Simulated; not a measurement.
Ti(C,O): Ti₈C₅O₃

A 16-atom cell of Ti(C,O) started in the rock salt structure, site fractions C 0.625, O 0.375, short-range order -0.07 in the first shell of the mixed sites (0 is random, a negative value favours unlike neighbours), space group R-3m at the end, an ordered arrangement that its symmetry holds.

The mixing enthalpy is taken against the end members in the rock salt type (which need not be the stable form of TiO), relaxed in the same cell and mesh, with TiO held in the symmetric form, which may not be a minimum.

These are PBE (plane waves to 420 eV, PAW) values and carry that method's errors. Spin–orbit coupling is left out; the runs are not spin-polarised. Its k-point mesh 5×5×5, Fermi–Dirac width 0.05 eV.

```
Item                                                                                              Result
----------------------------------------------------------  --------------------------------------------
volume per atom                                                                                 10.09 Å³
C–Ti bonds                                                  2.129 Å on average, from 2.096 to 2.163 (30)
O–Ti bonds                                                  2.218 Å on average, from 2.211 to 2.230 (18)
mixing enthalpy per site of the mixed sublattice                                                -350 meV
departure of the mean lattice parameter from Vegard's line                                        +0.2 %
```

```xyz
16
Lattice="0.0000 4.3072 4.3072 4.3370 -0.0298 4.3370 4.3072 4.3072 0.0000" Properties=species:S:1:pos:R:3 pbc="T T T"
Ti     0.0666    -0.0666     0.0666
Ti     2.2031     2.1041     0.0005
Ti     2.1190    -0.0144     2.1190
Ti     4.3216     2.1882     2.1190
Ti     0.0005     2.1041     2.2031
Ti     2.2031     4.3067     2.2031
Ti     2.1190     2.1882     4.3216
Ti     4.2555     4.3589     4.2555
C      2.1610     2.1462     2.1610
C      4.3146     4.2998     2.1610
O      4.3295     2.1313     4.3295
O      6.4831     4.2849     4.3295
C      2.1610     4.2998     4.3146
C      4.3146     6.4534     4.3146
O      4.3295     4.2849     6.4831
C      6.4831     6.4385     6.4831
```
